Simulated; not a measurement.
A geometry from early in the relaxation of Cu on the 1x1 (111) surface of fcc Cu, one in a 2x2 cell, started at the site 'hollow Cu-Cu-Cu over Cu at depth 4.1 Å'.

```yaml
crystal:
  lattice:
    - [5.13360, 0.00000, 0.00000]
    - [-2.56680, 4.44582, 0.00000]
    - [0.00000, 0.00000, 25.50000]
  atoms:
    - { symbol: Cu, position: [0.16667, 0.33333, 0.37817] }
    - { symbol: Cu, position: [0.16667, 0.83333, 0.37817] }
    - { symbol: Cu, position: [0.66667, 0.33333, 0.37817] }
    - { symbol: Cu, position: [0.66667, 0.83333, 0.37817] }
    - { symbol: Cu, position: [0.33333, 0.16667, 0.45940] }
    - { symbol: Cu, position: [0.33333, 0.66667, 0.45940] }
    - { symbol: Cu, position: [0.83333, 0.16667, 0.45940] }
    - { symbol: Cu, position: [0.83333, 0.66667, 0.45940] }
    - { symbol: Cu, position: [0.00000, 0.00000, 0.54060] }
    - { symbol: Cu, position: [0.00000, 0.50000, 0.54060] }
    - { symbol: Cu, position: [0.50000, 0.00000, 0.54060] }
    - { symbol: Cu, position: [0.50000, 0.50000, 0.54060] }
    - { symbol: Cu, position: [0.16667, 0.33333, 0.62183] }
    - { symbol: Cu, position: [0.16667, 0.83333, 0.62183] }
    - { symbol: Cu, position: [0.66667, 0.33333, 0.62183] }
    - { symbol: Cu, position: [0.66667, 0.83333, 0.62183] }
    - { symbol: Cu, position: [0.33333, 0.16667, 0.71046] }
```

Set-up: 17 atoms, 6.2 Å thick at the start under the adsorbate (thin: gaps and levels are the slab's own); mesh 6x6x1; 0.1 eV smearing; dipole correction on; one frame; start symmetry kept, larger cells not searched; no spin, no spin-orbit, no U, no dispersion correction.

Which of the free atoms feel forces over three tenths of the largest in PBE, and what are they? Held atoms (counted from 1): 1, 2, 3, 4, 5, 6, 7, 8.



```json
[
 {"atom": "Cu17", "Fx (eV/Å)": "0.00", "Fy": "0.00", "Fz": "-1.50"},
 {"atom": "Cu13", "Fx (eV/Å)": "0.16", "Fy": "-0.09", "Fz": "0.46"},
 {"atom": "Cu14", "Fx (eV/Å)": "0.00", "Fy": "0.19", "Fz": "0.46"},
 {"atom": "Cu15", "Fx (eV/Å)": "-0.16", "Fy": "-0.09", "Fz": "0.46"}
]
```
